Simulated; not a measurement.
```xyz
114
Lattice="5.4700 0.0000 -0.0072 8.2051 13.6751 0.0272 -0.2167 0.7667 27.1175" Properties=species:S:1:pos:R:3 pbc="T T T"
Si     8.4336    13.4532     1.4189
Si     4.2945     2.0587    -0.0139
Si     5.5520     5.6418     1.7490
Si     8.7421     8.4792     0.4599
Si    11.9540     9.9959     0.1184
Si     1.6675     0.9349    -0.0132
Si     5.0817     4.4945    -0.2075
Si     5.8594     7.0241    -0.1420
Si     9.5215    10.9836     0.1211
Si    12.2484    12.5888    -0.0245
Si    11.1042    13.6320     3.5837
Si     5.6266     2.7880     3.7786
Si     8.3242     5.5354     3.9548
Si     5.5603     8.2247     3.7139
Si     8.3304    10.8361     3.7618
Si     4.3464     1.4383     2.3087
Si     7.1241     4.1399     2.5520
Si     3.8804     7.0552     2.4761
Si     7.1396     9.3870     2.3062
Si     9.8634    11.9111     2.3598
Si     8.3859    13.6604     6.4480
Si     2.8495     2.6935     6.4563
Si     5.5769     5.4688     6.6075
Si     8.3158     8.1699     6.5115
Si    11.1007    10.9577     6.4709
Si     1.5322     1.3097     5.0176
Si     4.2657     4.1230     5.2039
Si     6.8570     6.8513     5.1980
Si     9.7103     9.5461     5.1706
Si    12.4686    12.3132     5.0528
Si    11.1656    13.6902     9.2134
Si     5.5489     2.7253     9.2528
Si     8.2974     5.3898     9.2814
Si     5.5742     8.1968     9.2416
Si     8.3978    10.9302     9.1713
Si     4.2822     1.3592     7.7873
Si     6.9618     4.0487     7.8804
Si     4.1630     6.8081     7.9403
Si     6.9793     9.5606     7.8622
Si     9.7580    12.3303     7.8471
Si     8.6601    13.5014    11.8544
Si     2.8184     2.6336    12.0895
Si     5.5259     5.4590    12.0634
Si     8.2294     8.2471    11.7763
Si    11.2144    10.9579    12.0037
Si     1.5654     1.3908    10.5197
Si     4.1777     4.0679    10.7147
Si     6.8822     6.7504    10.5903
Si     9.7485     9.6345    10.6092
Si    12.5492    12.2740    10.5588
Si    12.1558    13.2245    14.7424
Si     4.6748     2.3162    14.8399
Si     8.0581     6.0631    14.6828
Si     5.1354     8.6505    14.5418
Si     8.7484    10.5392    14.5147
Si     4.3340     1.0621    12.9234
Si     7.8322     3.3181    14.4700
Si     4.0953     6.9884    13.1767
Si     7.0199     9.4637    13.3370
Si     9.9524    12.2678    13.4989
Mo     6.5608     5.9327    16.6189
Mo     4.0983     7.1815    16.4928
Mo    10.0071     9.9376    16.6215
Mo     7.0521     8.6311    16.4195
Mo    10.4610    12.6121    16.4654
Mo     7.5058    11.3518    16.5757
Mo     8.1312    14.0499    16.6833
Mo     6.2077     3.1802    16.5171
Mo     2.9669     1.6539    16.5798
Mo     3.6543     4.4296    16.4732
Mo     2.0876     3.8145    18.7107
Mo     5.0570     5.1607    18.6924
Mo     5.5939     7.9244    18.6655
Mo     8.1001     6.5516    18.6682
Mo     6.0894    10.6351    18.7122
Mo     8.5526     9.2553    18.6918
Mo     9.0731    11.9709    18.7371
Mo     1.4546     1.0420    18.7248
Mo    12.0688    13.3419    18.7637
Mo     4.4977     2.4362    18.7150
Mo     2.9863     1.7169    20.8798
Mo     5.9982     3.1057    20.8623
Mo     6.5332     5.8568    20.8697
Mo     3.5214     4.4860    20.8519
Mo     7.0817     8.5937    20.8736
Mo     4.0828     7.2262    20.8830
Mo    10.0845     9.9365    20.8987
Mo    10.6213    12.6501    20.9225
Mo     7.6109    11.2968    20.9085
Mo     8.1721    14.0262    20.9097
Mo    12.1712    13.3405    23.0880
Mo     1.4462     1.0450    23.0546
Mo     2.0071     3.7418    23.0205
Mo     4.4831     2.4109    23.0292
Mo     8.0224     6.5464    23.0151
Mo     5.0355     5.1396    23.0115
Mo     5.5863     7.9361    23.0642
Mo     6.1385    10.5986    23.1449
Mo     8.6001     9.2930    23.0974
Mo     9.1638    11.9611    23.0963
Mo     7.6853    11.3906    25.2960
Mo    10.6019    12.6372    25.2286
Mo     3.0083     1.6443    25.1798
Mo     8.2557    14.0610    25.2893
Mo     3.3534     4.4572    25.1580
Mo     5.8897     3.1376    25.2394
Mo     6.5493     5.8561    25.1293
Mo     7.3105     8.6416    25.3560
Mo     4.0717     7.1486    25.1162
Mo    10.1439     9.8383    25.4888
Zn     5.6641     4.8099    14.3549
Zn     1.4322     0.8831    14.5141
Zn     7.2796     4.2005    27.4093
Zn     8.0350     6.6731    27.3117
```

The first 60 atoms are the substrate (Si), the rest the film (Mo).

Method: PBE (plane waves to 420 eV, PAW). No spin–orbit coupling; the runs are not spin-polarised; PBE gaps are too small against experiment. Its k-point mesh 6×2×1, Fermi–Dirac width 0.05 eV.

### Question
Describe the bonding at the interfaces and give the barriers.

### Answer
A periodic stack without vacuum, bcc Mo (1 1 0) on silicon (0 0 1), 2 Zn added to 5 surface sites at each interface (film strained to the substrate, started from cuts of the bulks and a machine-learned relaxation; slabs Si60 and Mo50Zn4, which can lie off the formulas): substrate slab Si60, film Mo50Zn4, surface cells [[0, -1], [5, 1]] and [[3, 1], [8, 6]], film strained by +1.2 and +4.6 %, outermost planes Si/Si and Mo/Mo as cut, which need not be the usual terminations and can put a slab off its formula.
```
Item                                                                                         Result
--------------------------------------------------------------------------------  -----------------
interface area                                                                              74.8 Å²
period                                                                                      27.11 Å
heights between the nearest atoms of the two slabs at the two interfaces          -0.49 and -0.51 Å
Mo–Si contacts across the interfaces within 1.22 times the sum of covalent radii    50, mean 2.68 Å
Si–Zn contacts across the interfaces within 1.22 times the sum of covalent radii    15, mean 2.63 Å
hole barrier (PBE)                                                                          0.31 eV
electron barrier (PBE)                                                                      0.30 eV
```
